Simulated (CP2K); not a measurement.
## A short convergence ladder for CsBr (Pm-3m, 2 atoms in the cell)

```yaml
crystal:
  lattice:
    - [4.26855, 0.00000, 0.00000]
    - [0.00000, 4.26855, 0.00000]
    - [0.00000, 0.00000, 4.26855]
  atoms:
    - { symbol: Cs, position: [0.00000, 0.00000, 0.00000] }
    - { symbol: Br, position: [0.50000, 0.50000, 0.50000] }
```

Base method: PBE, GPW, DZVP-MOLOPT-PBE-GTH basis, GTH-PBE potentials (POTENTIAL_UZH) in CP2K 2026.2.

Base settings: CUTOFF = 500 Ry; REL_CUTOFF = 60 Ry; SMEAR/METHOD = FERMI_DIRAC; ELECTRONIC_TEMPERATURE = 232.09 K; KPOINTS/SCHEME = MONKHORST-PACK 4 4 4; GAMMA_CENTERED = T; XC_FUNCTIONAL = PBE; Cs/BASIS_SET = DZVP-MOLOPT-PBE-GTH-q9; Cs/POTENTIAL = GTH-PBE-q9; Br/BASIS_SET = DZVP-MOLOPT-PBE-GTH-q7.

Core times come from one kind of shared machine, to one figure; runs under 30 s give none.

**The size of the supercell around a displaced atom**

On CsBr (Pm-3m, 4 atoms in the cell), and larger cells.

Steps: 2 x 1 x 1 supercell, one Cs atom moved by 0.02 angstrom along z; 2 x 2 x 1 supercell, one Cs atom moved by 0.02 angstrom along z; then 2 x 2 x 2 and 3 x 2 x 2 supercells with the same move, with the mesh thinned roughly in proportion.

Only quantities that move along the ladder and can be compared are tabulated.

```csv
atoms,largest change of a force by the displacement (eV/Å),core time / last (rough)
4,0.0217,–
8,0.0200,0.3
16,0.0353,0.6
24,0.0352,1
```

Smallest size that holds the largest change of a force by the displacement within 0.002 eV/Å of the last step, with all finer ones: 16; the step before is off by 0.015 eV/Å. The cells of 4 and 8 atoms are one unit cell thick along z, so the moved atom and its images shift as a whole row. The last step lengthens the cell only along x, so convergence along z, the direction of the move, is not tested.

On the base run: the starting cell has typed, rounded lattice constants, without a prior relaxation at this level. Its lattice was rescaled by up to half a per cent. Values carry the incompleteness of an atom-centred basis.

Left out of this page: 1 run of the series stopped by limits of time or memory.
